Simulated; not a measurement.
## TiC: response to strain

Start from TiC in the rock salt structure (space group Fm-3m, No. 225; a = 4.2609 Å; relaxed with 0.1 eV smearing). Axes: x, y, z lie along the cube axes.

Strains are applied to the cell and any free atomic positions relax; under biaxial strain the out-of-plane vector relaxes too.

Computed with LDA/PAW, spin-orbit coupling left out.

Candidates:
(a) biaxial strain +0.50 %, plane normal [001], relaxed out of plane
(b) biaxial strain −3.00 %, plane normal [001], relaxed out of plane
(c) biaxial strain +3.00 %, plane normal [001], relaxed out of plane

Problem. Order them by out-of-plane strain, lowest first.

Solution. (c) biaxial strain +3.00 %, plane normal [001], relaxed out of plane (-1.23 %), (a) biaxial strain +0.50 %, plane normal [001], relaxed out of plane (-0.22 %), (b) biaxial strain −3.00 %, plane normal [001], relaxed out of plane (+1.39 %)

Whether these cells are dynamically stable was not tested. All final runs are without spin polarisation.
